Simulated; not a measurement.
System: cubic perovskite RbZnF3. Method: PBE (PAW).

Run with plane-wave cutoff 520 eV, 8×8×8 k mesh, Fermi–Dirac smearing 0.01 eV, scalar-relativistic PAW data made under PBE.

The cell is scaled about its equilibrium volume:

| V (Å³/atom) | P (GPa) | direct gap at Γ (eV) | smallest gap on the k mesh (eV) |
|---|---|---|---|
| 13.806 | 4.87 | 5.348 | 3.887 |
| 14.100 | 3.05 | 5.180 | 3.822 |
| 14.393 | 1.44 | 5.019 | 3.759 |
| 14.687 | 0.00 | 4.865 | 3.698 |
| 14.981 | -1.28 | 4.716 | 3.638 |
| 15.275 | -2.42 | 4.574 | 3.580 |
| 15.568 | -3.44 | 4.437 | 3.523 |

The fundamental gap (3.70 eV at the equilibrium volume, with added k points) lies elsewhere than Γ–Γ.

Note: the relaxation could not lower the start's symmetry, so the cell can be a saddle point above a distorted one.

Spin–orbit coupling is not included.

The program is a code for electronic structure.
